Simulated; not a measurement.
**Input and output of a self-consistent single point for a (001) slab of GaN (cut from a parent of space group no. 186; 8 atoms in the cell) (unnamed code)**

Method of the run: PBE (plane waves, PAW; the unnamed code).

The input file:

Unnamed-code input:
```yaml
crystal:
  lattice:
    - [3.212083, 0.000000, 0.000000]
    - [-1.606041, 2.781745, 0.000000]
    - [0.000000, 0.000000, 23.826500]
  atoms:
    - { symbol: Ga, position_ang: [0.000000, 0.000000, 14.205693] }
    - { symbol: Ga, position_ang: [0.000000, 0.000000, 8.967794] }
    - { symbol: Ga, position_ang: [1.606043, 0.927247, 11.588590] }
    - { symbol: Ga, position_ang: [-0.000001, 1.854498, 16.826489] }
    - { symbol: N, position_ang: [0.000000, 0.000000, 12.237910] }
    - { symbol: N, position_ang: [0.000000, 0.000000, 7.000011] }
    - { symbol: N, position_ang: [1.606043, 0.927247, 9.630790] }
    - { symbol: N, position_ang: [-0.000001, 1.854498, 14.868689] }
kpoints:
  mp_grid: { grid: [6, 6, 1] }
hamiltonian:
  xc: pbe
  pseudopotentials: { kind: paw }
scf:
  occupations: { method: cold, width: 0.05 }
output:
  forces: true
  eigenvalues: true
  stress: true
```

Log, with long lists cut:

```
WARN the atoms were moved onto the symmetric positions of the space group found under crystal.symmetry.tolerance 1.0e-5 (fractional …
WARN basis.ecutwfc = 420 eV, the default
WARN dft: RAYON_NUM_THREADS=1 ignored (pool sized by the plan → 1); use --threads N
Pseudopotentials: kind: paw
Pseudopotential: Ga, paw, valence charge 13
Pseudopotential: N, paw, valence charge 5
Crystal: 8 atoms, lattice volume = 212.894 Å³
Basis set: ecut = 420 eV, 4207 PW (Γ), exchange–correlation on 48×48×320 points (8 copies of the dense FFT grid, shifted against one another)
Bands: 44, of which v1, the nominal top of the filled ones, is band 36 counted from 1 (35 counted from 0)
Symmetry: 6 space group operations
Space group: P3m1 (ITA 156), of the structure as read, at distance tolerance 6.0e-5 Å
k-points: 7 of 36 (time reversal used)
Initial density: superposition of atomic densities (neutral atoms: chi_scale 0, normalization atom), corrected by the library's trained network
Initial wavefunctions: pseudopotential atomic-orbital guess
Eigensolver: davidson
Functional: x = pbe(κ = 0.804, μ = 0.2195149727645171), c = pbe(β = 0.06672455060314922)
SCF iter   1: F=—  HF=-16665.517404 eV  |F-HF|=—  |Δ(HF+E_count)|=         —  Δρ=1.75e-2  dr2=1.47e1  ethr=1.77e-3  ⟨swp⟩=6.6  Hψ=1339  notcnv=0  defer=5
all-band conjugate gradients solve this SCF's bands
preconditioner: auto → LDOS
SCF iter   2: F=—  HF=-16665.247699 eV  |F-HF|=—  |Δ(HF+E_count)|=   2.70e-1  S|Δr|=    0.00e0  Δρ=1.20e-2  dr2=6.27e0  ethr=1.77e-3  ⟨swp⟩=2.0  Hψ=386  notcnv=0  defer=19
SCF iter   3: F=—  HF=-16665.137149 eV  |F-HF|=—  |Δ(HF+E_count)|=   1.11e-1  S|Δr|=    0.00e0  Δρ=5.95e-3  dr2=1.20e0  ethr=1.77e-3  ⟨swp⟩=2.0  Hψ=321  notcnv=0  defer=19
SCF iter   4: F=—  HF=-16665.090236 eV  |F-HF|=—  |Δ(HF+E_count)|=   4.69e-2  S|Δr|=    0.00e0  Δρ=2.96e-3  dr2=8.93e-2  ethr=1.67e-3  ⟨swp⟩=2.1  Hψ=393  notcnv=0  defer=20
SCF iter   5: F=—  HF=-16665.087062 eV  |F-HF|=—  |Δ(HF+E_count)|=   3.17e-3  S|Δr|=    0.00e0  Δρ=2.56e-3  dr2=3.98e-2  ethr=1.24e-4  ⟨swp⟩=3.1  Hψ=421  notcnv=0  defer=20
SCF iter   6: F=—  HF=-16665.081631 eV  |F-HF|=—  |Δ(HF+E_count)|=   5.43e-3  S|Δr|=    0.00e0  Δρ=1.24e-3  dr2=5.65e-3  ethr=5.53e-5  ⟨swp⟩=2.3  Hψ=467  notcnv=0  defer=20
SCF iter   7: F=—  HF=-16665.081056 eV  |F-HF|=—  |Δ(HF+E_count)|=   5.75e-4  S|Δr|=    0.00e0  Δρ=5.35e-4  dr2=1.48e-3  ethr=7.85e-6  ⟨swp⟩=2.0  Hψ=379  notcnv=0  defer=20
   [... 2 lines left out ...]
SCF iter  10: F=—  HF=-16665.081008 eV  |F-HF|=—  |Δ(HF+E_count)|=   1.06e-5  S|Δr|=    0.00e0  Δρ=1.15e-4  dr2=4.69e-5  ethr=3.43e-7  ⟨swp⟩=2.0  Hψ=303  notcnv=0  defer=20
SCF iter  11: F=—  HF=-16665.080954 eV  |F-HF|=—  |Δ(HF+E_count)|=   5.36e-5  S|Δr|=    0.00e0  Δρ=6.51e-5  dr2=2.00e-5  ethr=6.51e-8  ⟨swp⟩=2.0  Hψ=384  notcnv=0  defer=20
SCF iter  12: F=—  HF=-16665.080959 eV  |F-HF|=—  |Δ(HF+E_count)|=   4.90e-6  S|Δr|=    0.00e0  Δρ=3.75e-5  dr2=1.21e-5  ethr=2.78e-8  ⟨swp⟩=2.0  Hψ=370  notcnv=0  defer=20
SCF iter  13: F=—  HF=-16665.080958 eV  |F-HF|=—  |Δ(HF+E_count)|=   6.88e-7  S|Δr|=    0.00e0  Δρ=1.81e-5  dr2=1.01e-6  ethr=1.68e-8  ⟨swp⟩=2.0  Hψ=347  notcnv=0  defer=20
SCF iter  14: F=—  HF=-16665.080959 eV  |F-HF|=—  |Δ(HF+E_count)|=   9.66e-7  S|Δr|=    0.00e0  Δρ=1.09e-5  dr2=5.71e-7  ethr=1.40e-9  ⟨swp⟩=2.0  Hψ=428  notcnv=0  defer=20
SCF iter  15: F=-16665.080959 eV  HF=-16665.080959 eV  |F-HF|=2.18e-8  |Δ(HF+E_count)|=   5.68e-8  S|Δr|=    0.00e0  Δρ=4.34e-6  dr2=8.22e-8  ethr=1.39e-10  ⟨swp⟩=14.9  Hψ=1630  notcnv=0
SCF 1 converged in 15 iterations: F = -16665.080959 eV  dr2 = 8.22e-8
SCF converged after 15 iterations
Stability not checked (fill_not_monotonic)
Free energy (F): -16665.080959 eV
Harris-Foulkes:  -16665.080959 eV  (|F-HF|=2.18e-8)
Internal energy: -16665.076763 eV  (E = F + TS)
E sigma→0 (E₀):  -16665.079561 eV
Entropy (-TS):   -0.004197 eV (-0.525 meV/atom)
Fermi energy:    0.940268 eV
--- Per-component energies (eV) ---
  E_band       = -697.273423
  E_kinetic    = 968.935130
  E_local      = -71794.586990  (includes V_loc(G=0)·N_el)
  E_nonlocal   = 1892.871102
  E_hartree    = 35249.060804
  E_xc         = -508.933979
  E_vxc        = -527.387254  (∫ρ·V_xc dr)
  E_paw        = -8472.129008  (= ΣΔE_a)
  E_vpaw       = -1735.234714  (= ΣTr[D̂ρ^β])
  E_aug_tail   = 0.000143  (compensation charges beyond the density's cutoff)
  E_ewald      = 25999.706035
  E_smearing   = -0.004197  (= −TS)
  E_closure    = 0.000000  (closes the sum)
  Σ components = -16665.080959   (vs F -16665.080959, Δ=0.00e0)
--- Forces (eV/Å), atoms counted from 1 ---
  atom   1  Ga     0.00000000    -0.00000000    -0.36499992
  atom   2  Ga     0.00000000     0.00000000    -0.75561677
  atom   3  Ga     0.00000000    -0.00000000    -0.50051571
  atom   4  Ga     0.00000000     0.00000000     0.39209999
  atom   5  N     -0.00000000     0.00000000     0.61649032
  atom   6  N     -0.00000000    -0.00000000     0.22048457
  atom   7  N      0.00000000    -0.00000000     0.60957278
  atom   8  N     -0.00000000     0.00000000    -0.21747551
  max |Σ_I F_I| component: 3.97e-5 eV/Å
--- Stress (GPa, compression-positive) ---
       -1.562764      -0.000000      -0.000000
        0.000000      -1.562764      -0.000000
       -0.000000      -0.000000       0.364378
  P = ⅓ Tr σ = -0.9204 GPa (-9.204 kbar)
  The stress holds the Pulay correction. Without it, at fixed plane waves, as pw.x and ABINIT print it: P = -1.1295 GPa
--- Band table (eV; the first three rows and the last of 7) ---
  k-point 0: bands = ["-15.7828", "-15.2849", "-14.6286", "-14.0653", "-14.0653", "-13.9353", "-13.9082", "-13.9082", "-13.7373", "-13.7373", "-13.5176", "-13.5176", "-13.3352", "-13.2505", "-13.2505", "-13.0239", "-13.0132", "-13.0132", "-12.5811", [...]
  k-point 1: bands = ["-15.6040", "-15.1557", "-14.5124", "-14.0738", "-14.0365", "-13.9309", "-13.9085", "-13.9053", "-13.6990", "-13.6807", "-13.5426", "-13.5166", "-13.2620", "-13.2080", "-13.1560", "-13.0368", "-13.0140", "-12.9632", "-12.5771", [...]
  k-point 2: bands = ["-15.3381", "-14.9373", "-14.3123", "-14.0961", "-13.9782", "-13.9567", "-13.9133", "-13.8914", "-13.6326", "-13.6147", "-13.5234", "-13.4984", "-13.1351", "-13.1300", "-13.0018", "-12.9994", "-12.8720", "-12.7373", "-12.4695", [...]
  k-point 6: bands = ["-15.2166", "-14.8167", "-14.1996", "-14.0211", "-14.0186", "-13.9565", "-13.9432", "-13.8614", "-13.6436", "-13.5673", "-13.5367", "-13.4895", "-13.1509", "-13.0718", "-13.0395", "-12.9404", "-12.8324", "-12.4801", "-12.3903", [...]
```

The run converged in 15 iterations.

The starting cell was generated: these elements placed on a structure prototype, without a prior relaxation; it need not be a known phase or ordering of this composition. The slab is cut from that crystal, and its faces are unrelaxed. Its lattice was rescaled in the plane by a random factor within 2.5 % of one. Spin polarisation is off, though cut faces can carry moments; the slab shows no gap. The two faces of this cut differ, and no dipole correction was used.
